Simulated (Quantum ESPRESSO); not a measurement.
# Input and output of a self-consistent single point for MgSnN2 (Pna2_1, 16 atoms in the cell) (Quantum ESPRESSO)

Computed with PBE, GBRV 1.5 ultrasoft (PBE) pseudopotentials (plane waves; Quantum ESPRESSO).

Input:

```fortran
&CONTROL
 calculation = 'scf'
 outdir = './tmp'
 pseudo_dir = './'
 tprnfor = .true.
 tstress = .true.
/
&SYSTEM
 ibrav = 0
 nat = 16
 ntyp = 3
 ecutwfc = 40
 ecutrho = 200
 occupations = 'fixed'
 nbnd = 76
/
&ELECTRONS
 conv_thr = 1.0d-10
 mixing_beta = 0.4
/
ATOMIC_SPECIES
Mg    24.3050  mg_pbe_v1.4.uspp.F.UPF
Sn   118.7100  sn_pbe_v1.4.uspp.F.UPF
N     14.0070  n_pbe_v1.2.uspp.F.UPF
ATOMIC_POSITIONS {crystal}
Mg    0.583250000    0.875390000    0.992790000
Mg    0.416750000    0.124610000    0.492790000
Mg    0.916750000    0.375390000    0.492790000
Mg    0.083250000    0.624610000    0.992790000
Sn    0.583560000    0.374340000    0.995810000
Sn    0.416440000    0.625660000    0.495810000
Sn    0.916440000    0.874340000    0.495810000
Sn    0.083560000    0.125660000    0.995810000
N     0.578800000    0.377850000    0.375240000
N     0.421200000    0.622150000    0.875240000
N     0.921200000    0.877850000    0.875240000
N     0.078800000    0.122150000    0.375240000
N     0.584960000    0.872380000    0.377160000
N     0.415040000    0.127620000    0.877160000
N     0.915040000    0.372380000    0.877160000
N     0.084960000    0.627620000    0.377160000
K_POINTS {automatic}
4 4 4  1 1 1
CELL_PARAMETERS {angstrom}
   5.904231000     0.000000000     0.000000000
   0.000000000     6.870681000     0.000000000
   0.000000000     0.000000000     5.469598000
```

The program printed (abridged):

```
     Message from routine setup:
     using ibrav=0 with symmetry is DISCOURAGED, use correct ibrav instead
     G-vector sticks info
     --------------------
     sticks:   dense  smooth     PW     G-vecs:    dense   smooth      PW
     Sum        2317    1849    517                71507    51237    7525

     bravais-lattice index     =            0
     lattice parameter (alat)  =      11.1574  a.u.
     unit-cell volume          =    1497.3218 (a.u.)^3
     number of atoms/cell      =           16
     number of atomic types    =            3
     number of electrons       =       136.00
     number of Kohn-Sham states=           76
     kinetic-energy cutoff     =      40.0000  Ry
     charge density cutoff     =     200.0000  Ry
     scf convergence threshold =      1.0E-10
     mixing beta               =       0.4000
     number of iterations used =            8  plain     mixing
     Exchange-correlation= SLA  PW   PBE  PBE
                           (   1   4   3   4   0   0   0)

     crystal axes: (cart. coord. in units of alat)
               a(1) = (   1.000000   0.000000   0.000000 )
               a(2) = (   0.000000   1.163688   0.000000 )
               a(3) = (   0.000000   0.000000   0.926386 )

     reciprocal axes: (cart. coord. in units 2 pi/alat)
               b(1) = (  1.000000  0.000000  0.000000 )
               b(2) = (  0.000000  0.859337  0.000000 )
               b(3) = (  0.000000  0.000000  1.079463 )

     ./mg_pbe_v1.4.uspp.F.UPF
     Pseudo is Ultrasoft, Zval = 10.0
     Using radial grid of  821 points,  7 beta functions with:
     Q(r) pseudized with  8 coefficients,  rinner =    1.200   1.200   1.200
                                                       1.200   1.200

     ./sn_pbe_v1.4.uspp.F.UPF
     Pseudo is Ultrasoft + core correction, Zval = 14.0
     Using radial grid of  891 points,  6 beta functions with:
   [... lines left out ...]
        13        N      tau(  13) = (   0.5849600   1.0151779   0.3493958  )
        14        N      tau(  14) = (   0.4150400   0.1485098   0.8125889  )
        15        N      tau(  15) = (   0.9150400   0.4333340   0.8125889  )
        16        N      tau(  16) = (   0.0849600   0.7303537   0.3493958  )

     number of k points=     8
                       cart. coord. in units 2pi/alat
        k(    1) = (   0.1250000   0.1074171   0.1349329), wk =   0.2500000
        k(    2) = (   0.1250000   0.1074171   0.4047988), wk =   0.2500000
        k(    3) = (   0.1250000   0.3222514   0.1349329), wk =   0.2500000
        k(    4) = (   0.1250000   0.3222514   0.4047988), wk =   0.2500000
        k(    5) = (   0.3750000   0.1074171   0.1349329), wk =   0.2500000
        k(    6) = (   0.3750000   0.1074171   0.4047988), wk =   0.2500000
        k(    7) = (   0.3750000   0.3222514   0.1349329), wk =   0.2500000
        k(    8) = (   0.3750000   0.3222514   0.4047988), wk =   0.2500000

     Dense  grid:    71507 G-vectors     FFT dimensions: (  54,  60,  48)

     Smooth grid:    51237 G-vectors     FFT dimensions: (  48,  54,  48)

     Initial potential from superposition of free atoms

     starting charge     130.7988, renormalised to     136.0000
     Self-consistent Calculation

     iteration #  1     ecut=    40.00 Ry     beta= 0.40
     Davidson diagonalization with overlap
     ethr =  1.00E-02,  avg # of iterations =  3.0

     total energy              =   -1298.20444782 Ry
     estimated scf accuracy    <       6.75883501 Ry

     iteration #  2     ecut=    40.00 Ry     beta= 0.40
     Davidson diagonalization with overlap
     ethr =  4.97E-03,  avg # of iterations =  2.0

     total energy              =   -1299.73383299 Ry
     estimated scf accuracy    <       0.57287175 Ry

     iteration #  3     ecut=    40.00 Ry     beta= 0.40
     Davidson diagonalization with overlap
     ethr =  4.21E-04,  avg # of iterations =  4.1

     total energy              =   -1299.75038748 Ry
     estimated scf accuracy    <       0.10390937 Ry

   [... 10 blocks of this kind left out ...]

     iteration # 14     ecut=    40.00 Ry     beta= 0.40
     Davidson diagonalization with overlap
     ethr =  1.26E-13,  avg # of iterations =  3.0

     total energy              =   -1299.76855854 Ry
     estimated scf accuracy    <          2.4E-10 Ry

     iteration # 15     ecut=    40.00 Ry     beta= 0.40
     Davidson diagonalization with overlap
     ethr =  1.26E-13,  avg # of iterations =  2.0
     End of self-consistent calculation

          k = 0.1250 0.1074 0.1349 (  6393 PWs)   bands (ev):

   -64.6651 -64.6648 -64.6646 -64.6643 -31.4582 -31.4580 -31.4553 -31.4539
   -31.4519 -31.4498 -31.4481 -31.4471 -31.4426 -31.4413 -31.4401 -31.4389
   -12.1071 -12.1030 -12.0896 -12.0756 -12.0630 -12.0129 -11.9779 -11.9055
   -11.9033 -11.8951 -11.8935 -11.8774 -11.8388 -11.8193 -11.8163 -11.8000
   -11.7878 -11.7765 -11.7708 -11.7604  -6.2677  -5.2018  -4.7850  -4.1532
    -4.0027  -3.8436  -3.8046  -3.7677   1.6707   2.3794   2.9348   3.6962
     4.2202   4.4669   4.5555   5.1290   5.2158   5.4539   6.0826   6.1744
     6.2951   6.6693   6.8796   7.0980   7.1505   7.3018   7.5359   7.5750
     7.6826   7.7258   8.1971   8.2264  10.3583  12.1446  12.5635  13.0989
    13.5586  13.7940  14.1063  14.2897

          k = 0.1250 0.1074 0.4048 (  6386 PWs)   bands (ev):

   -64.6650 -64.6648 -64.6646 -64.6644 -31.4573 -31.4567 -31.4559 -31.4543
   -31.4530 -31.4515 -31.4479 -31.4475 -31.4414 -31.4406 -31.4400 -31.4392
   -12.1012 -12.0959 -12.0824 -12.0767 -12.0514 -12.0183 -11.9689 -11.9314
   -11.9032 -11.8996 -11.8890 -11.8822 -11.8226 -11.8106 -11.8073 -11.8003
   -11.7885 -11.7847 -11.7792 -11.7713  -5.8907  -5.3233  -4.7277  -4.2674
    -4.1207  -3.9881  -3.9413  -3.8900   1.7066   2.1590   2.9687   3.2648
     4.4820   4.7110   4.8180   5.2442   5.6524   5.8218   6.0545   6.1641
     6.4354   6.7787   6.8614   7.0556   7.1662   7.3866   7.4650   7.6597
     7.7386   7.8396   7.9353   8.0181  11.4691  12.0453  12.2409  12.9384
    13.3815  13.6896  13.7579  13.9966

   [... 6 blocks of this kind left out ...]

     highest occupied, lowest unoccupied level (ev):     8.2264   10.3583

!    total energy              =   -1299.76855854 Ry
     estimated scf accuracy    <          8.1E-12 Ry

     The total energy is the sum of the following terms:
     one-electron contribution =    -619.62880169 Ry
     hartree contribution      =     377.55205753 Ry
     xc contribution           =    -283.86233582 Ry
     ewald contribution        =    -773.82947856 Ry

     convergence has been achieved in  15 iterations

   [... lines left out ...]
     atom    4 type  1   force =    -0.00042442   -0.00036517    0.00022894
     atom    5 type  2   force =     0.00014653   -0.00034363    0.00010068
     atom    6 type  2   force =    -0.00014653    0.00034363    0.00010068
     atom    7 type  2   force =    -0.00014653   -0.00034363    0.00010068
     atom    8 type  2   force =     0.00014653    0.00034363    0.00010068
     atom    9 type  3   force =     0.00295823   -0.00585157    0.00405390
     atom   10 type  3   force =    -0.00295823    0.00585157    0.00405390
     atom   11 type  3   force =    -0.00295823   -0.00585157    0.00405390
     atom   12 type  3   force =     0.00295823    0.00585157    0.00405390
     atom   13 type  3   force =    -0.00347445    0.00614795   -0.00438352
     atom   14 type  3   force =     0.00347445   -0.00614795   -0.00438352
     atom   15 type  3   force =     0.00347445    0.00614795   -0.00438352
     atom   16 type  3   force =    -0.00347445   -0.00614795   -0.00438352

     Total force =     0.022718     Total SCF correction =     0.000003

          total   stress  (Ry/bohr**3)                   (kbar)     P=       45.75
   0.00031364   0.00000000   0.00000000           46.14        0.00        0.00
   0.00000000   0.00031170   0.00000000            0.00       45.85        0.00
   0.00000000   0.00000000   0.00030769            0.00        0.00       45.26

   JOB DONE.
```

The run converged in 15 iterations.

The starting cell comes from a database of computed structures (which also holds hypothetical and non-ambient phases and stackings), without a prior relaxation at this level. Its lattice was rescaled by a random factor within 2.5 % of one. With a pressure of about 5 GPa the cell is away from its equilibrium volume at this level. The shifted mesh does not hold Γ, so a gap read on it misses any band edge there.

Cost on one core of a shared machine: roughly 60 s.
